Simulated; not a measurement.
An input (PBE (plane waves to 420 eV, PAW, scalar-relativistic without spin-orbit coupling), earlier PAW set):

Input:
```yaml
crystal:
  lattice:
    - [4.1563041013, 0, 0]
    - [0, 4.1563041013, 0]
    - [2.0781520506, -2.0781520506, 2.9758469906]
  atoms:
    - { symbol: S, position: [0.25, 0.25, 0.5] }
    - { symbol: Cd, position: [0, 0, 0] }
basis: { ecutwfc: 420, ecutrho_ratio: 4, xc_grid: 2, fft_grid_basis: typed }
kpoints: { mp_grid: { grid: [10, 10, 10] } }
hamiltonian:
  xc: pbe
  dispersion: none
  pseudopotentials: { paw: { folder: ./paw }, kind: paw }
scf: { occupations: { method: fermi_dirac, width: 0.05 } }
relax: { f_tol: 0.005, max_steps: 50, cell: { stress_tol: 0.01, fix: [a, b, gamma] } }
output: { forces: true, stress: true }
checkpoint: { write: state.ck, write_every: 1000 }
```

### Question
Which symmetry and how many k-points will the program report, and about how many plane waves at Γ?

### Answer
Space group I-4m2 (ITA 119) with 8 operations, k-points 102 of 1000, and 965 plane waves at Γ.

### Question
And the final pressure?

### Answer
0.27 GPa (compression positive).

The cells carry an imposed strain or load. Stability against distortions was not tested. The cell was made from CdS in the zinc blende structure (space group F-43m, No. 216) by this change: biaxial strain −0.83 %, plane normal [001], relaxed out of plane.
